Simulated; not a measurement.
For SnSe (Fm-3m, No. 225, 2 atoms in the cell; start COD 9008725; the formula has other measured phases), PBE-D3(BJ) (plane waves, PAW) gives:

| Property | Value |
|---|---|
| equilibrium lattice constant a | 5.977 Å |
| cohesive energy | 3.69 eV/atom |

Q: What does r²SCAN (plane waves, PAW) give for the same quantities?

A: 
- lattice constant a: 6.019 Å (increases by 0.7 %)
- cohesive energy: 3.30 eV/atom (shrinks by 0.39 eV/atom)

Changes are worked out from the printed values.

Unless a cell is named, each level is at its own relaxed cell (PBE-D3(BJ) 26.69, r²SCAN 27.25 Å³/atom).

Levels without +SOC leave out spin–orbit coupling, which shifts energies and cells of such heavy elements.

Caveats: a distance lies near a switch of the dispersion term, which can move the cell (PBE-D3(BJ)); the relaxation could not lower the start's symmetry, so the cell can be a saddle point above a distorted one (PBE-D3(BJ), r²SCAN). The program's density-functional and Hartree–Fock values are scalar-relativistic unless marked +SOC, with PAW data made under PBE.
